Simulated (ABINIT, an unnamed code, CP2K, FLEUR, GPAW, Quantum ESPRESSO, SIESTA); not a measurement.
**Code comparison for CrBW (Fmmm, 6 atoms in the cell)**

Self-consistent single point.

```
CELL_PARAMETERS angstrom
      0.00000     3.79225     3.84467
      2.29214     0.00000     3.84467
      2.29214     3.79225     0.00000
ATOMIC_POSITIONS crystal
  Cr 0.32893 0.67107 0.32893
  Cr 0.67107 0.32893 0.67107
  B  0.75000 0.75000 0.75000
  B  0.25000 0.25000 0.25000
  W  0.16570 0.16570 0.83430
  W  0.83430 0.83430 0.16570
```

All programs got the same cell, k-point mesh and kind of occupations (in the unnamed code's words: kpoints.mp_grid.grid = 6 6 6; scf.occupations.method = fermi_dirac; scf.occupations.width = 0.1 eV); potentials, basis and cutoffs are each program's usual ones.

```json
[
 {"code": "unnamed code", "model": "LDA (PW92), PAW files made with PBE", "pressure (GPa)": "-14.55", "largest force (eV/Å)": "0.318", "k-points": "46", "cutoff": "default"},
 {"code": "SIESTA", "model": "LDA PW92, numerical atomic orbitals DZP, PseudoDojo LDA standard norm-conserving potentials (rewritten from UPF to PSML)", "pressure (GPa)": "-16.39", "largest force (eV/Å)": "0.184", "k-points": "132", "cutoff": "grid 400 Ry"},
 {"code": "GPAW", "model": "LDA (Perdew-Wang 92), GPAW PAW datasets LDA (gpaw-data 1.0.1)", "pressure (GPa)": "–", "largest force (eV/Å)": "0.329", "k-points": "46", "cutoff": "900 eV"},
 {"code": "Quantum ESPRESSO", "model": "LDA (PZ), GBRV 1.5 ultrasoft (LDA) pseudopotentials", "pressure (GPa)": "-14.09", "largest force (eV/Å)": "0.308", "k-points": "46", "cutoff": "50 Ry"},
 {"code": "ABINIT", "model": "LDA (PW92), norm-conserving pseudopotentials (PseudoDojo nc-sr-04 LDA standard)", "pressure (GPa)": "-14.85", "largest force (eV/Å)": "0.309", "k-points": "46", "cutoff": "47 Ha"},
 {"code": "CP2K", "model": "LDA (Pade form), GPW, DZVP-MOLOPT-SR-GTH basis, GTH-PADE potentials (GTH_POTENTIALS)", "pressure (GPa)": "-31.87", "largest force (eV/Å)": "0.566", "k-points": "112", "cutoff": "grid 600 Ry"},
 {"code": "FLEUR", "model": "LDA (Vosko-Wilk-Nusair), all-electron FLAPW (FLEUR), scalar-relativistic valence", "pressure (GPa)": "–", "largest force (eV/Å)": "0.325", "k-points": "46", "cutoff": "Kmax 4 1/bohr"}
]
```

Size of the force on each atom (eV/Å): Sizes of forces hide their directions.

| code | Cr1 | Cr2 | B3 | B4 | W5 | W6 |
|---|---|---|---|---|---|---|
| unnamed code | 0.318 | 0.318 | 0.000 | 0.000 | 0.189 | 0.189 |
| SIESTA | 0.184 | 0.184 | 0.000 | 0.000 | 0.090 | 0.090 |
| GPAW | 0.329 | 0.329 | 0.000 | 0.000 | 0.177 | 0.177 |
| Quantum ESPRESSO | 0.308 | 0.308 | 0.000 | 0.000 | 0.187 | 0.187 |
| ABINIT | 0.309 | 0.309 | 0.000 | 0.000 | 0.184 | 0.184 |
| CP2K | 0.285 | 0.285 | 0.000 | 0.000 | 0.566 | 0.566 |
| FLEUR | 0.325 | 0.325 | 0.000 | 0.000 | 0.152 | 0.152 |

A dash marks a value that a program does not give, or that is left out as unsure.

The spread over the programs that give each value: pressure within 17.78 GPa; largest force within 0.382 eV/Å.

The starting cell comes from a database of computed structures (which also holds hypothetical and non-ambient phases and stackings), without a prior relaxation at this level. On the unnamed code's run: Spin-orbit coupling is off. Spin polarisation is off. In the base run, with a pressure of about -14 GPa the cell is away from its equilibrium volume at this level.

Problem. Why do the programs differ, and what cannot be compared?

Solution. Differences of this kind can come from the potentials, where these differ, and from what each basis and cutoff leave unconverged. The valence holds different numbers of electrons (unnamed code 62, SIESTA 62, GPAW 46, Quantum ESPRESSO 62, ABINIT 62, CP2K 62, FLEUR 62). The zero of total energies and Fermi levels follows the potentials and each program's conventions, so they are not compared here. SIESTA and CP2K use small atom-centred bases, whose incompleteness enters pressures, forces and empty levels differently from a plane-wave cutoff. FLEUR treats all electrons, but the usual bases taken here (sphere radii, linearisation, local orbitals, empty states) were not tested for convergence, so the values are no reference for the others. The unnamed code's pressure is given at a fixed set of plane waves, as the other plane-wave codes print theirs; with its correction for the finite basis it is -14.45 GPa. The pressure of GPAW is left out: its cutoff lies under the one at which its stress was checked. The same LDA comes in different parametrisations, which differ slightly. The programs reduce the same mesh by symmetry to different extents, which changes the work and not the result. In the pressure, SIESTA (by 1.83) and CP2K (by 17.32) lie more than 1 GPa from the median of the plane-wave programs. In the sizes of the forces, the plane-wave programs agree closely, while SIESTA gives smaller forces on Cr and W, and CP2K a much larger one on W.

Left out of this page: Elk (not drawn, or without a comparable value).

Keys are those of the unnamed code.
